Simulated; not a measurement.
CaF2 (Pnma, No. 62, 12 atoms in the cell; start mp-10464; a measured phase of this formula has another space group) was calculated with G0W0@PBEsol+SOC (plane waves, hard PAW, contour deformation, complete-basis limit, spin–orbit shift from PBEsol).

Numerical settings: largest k mesh 4×8×4 (not extrapolated in the mesh).

Cell (relaxed with PBEsol):

Space group Pnma (No. 62); a = 5.9032 Å, b = 3.5637 Å, c = 6.9518 Å, α = 90.00°, β = 90.00°, γ = 90.00°

| atom | site | symmetry | x | y | z |
|---|---|---|---|---|---|
| Ca | 4c | .m. | 0.2495 | 0.7500 | 0.3916 |
| F | 4c | .m. | 0.4816 | 0.2500 | 0.1628 |
| F | 4c | .m. | 0.1421 | 0.7500 | 0.0756 |

Problem. Predict the band gap.

Solution. 
- band gap: 11.57 eV

Note: spin–orbit coupling enters as the shift of the gap found with a semilocal functional.

The computed numbers hold no vibrational or temperature effects.

A start named mp-… is a Materials Project structure, which need not be a measured phase.
